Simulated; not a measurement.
## Zr: Li interstitial (started 1.92 Å from the nearest host atom), symmetric start

Consider a 16-atom supercell of Zr in the hcp (Mg type) structure (space group P6_3/mmc, No. 194; a = 3.2313 Å, c = 5.1732 Å) at its relaxed geometry.

One thing is altered: a neutral Li interstitial (started 1.92 Å from the nearest host atom), symmetric start, atoms relaxed at fixed cell.

All numbers come from PBE, no SOC. Γ-centred 6×6×6 mesh, Fermi–Dirac width 0.05 eV.

| quantity | base | changed | shift |
|---|---|---|---|
| pressure | 0.0 GPa | 4.1 GPa | +4.1 GPa |
| largest displacement of a host atom from its site in the perfect cell | – | 0.41 Å | – |
| final site of the added atom | – | 6 Zr at 2.63–2.67 Å (octahedral) | – |

The cell is small, so the values are those of an ordered compound at a high defect concentration; dilute-limit values will differ. The defect started on the symmetric site and kept its symmetry, so it may sit on a saddle. All final runs are without spin polarisation. The defect cell is not spin-polarised.
